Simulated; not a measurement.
The parent structure is AlB$_{2}$ (space group P6/mmm, No. 191; a = 2.997 Å, c = 3.266 Å; relaxed with 0.1 eV smearing). Axes: x lies along a and z along c of the hexagonal cell.

Structures relaxed with PBEsol, scalar-relativistic without spin-orbit coupling.

Base:

Simulated powder pattern, Cu Kα1, λ = 1.54056 Å (kinematic, ideal powder, no thermal factors, no anomalous dispersion; the 8 strongest lines at most, above 2 %, up to 2θ = 90°):

```
2θ (°)  I/Imax (%)    hkl
------  ----------  -----
27.28          4.9  (001)
34.53           32  (100)
44.55          100  (101)
56.28           11  (002)
61.86           25  (110)
67.73          9.8  (102)
79.38           17  (201)
88.47           19  (112)
```

Modification: tensile biaxial strain of 3.77 % in the plane normal to [001], as in epitaxy on a mismatched substrate; the out-of-plane cell vector and the atoms relax.

Where do the lines fall after the change?


Simulated powder pattern, Cu Kα1, λ = 1.54056 Å (kinematic, ideal powder, no thermal factors, no anomalous dispersion; the 8 strongest lines at most, above 2 %, up to 2θ = 90°):

| 2θ (°) | I/Imax (%) | hkl |
|---|---|---|
| 27.28 | 4.6 | (001) |
| 33.23 | 32 | (100) |
| 43.51 | 100 | (101) |
| 56.28 | 11 | (002) |
| 59.38 | 27 | (110) |
| 66.95 | 9.4 | (102) |
| 76.43 | 17 | (201) |
| 86.30 | 19 | (112) |

The indices refer to the base's conventional cell; one index is shown for lines that coincide.

No phonon test of stability was made. The final runs are not spin-polarised.
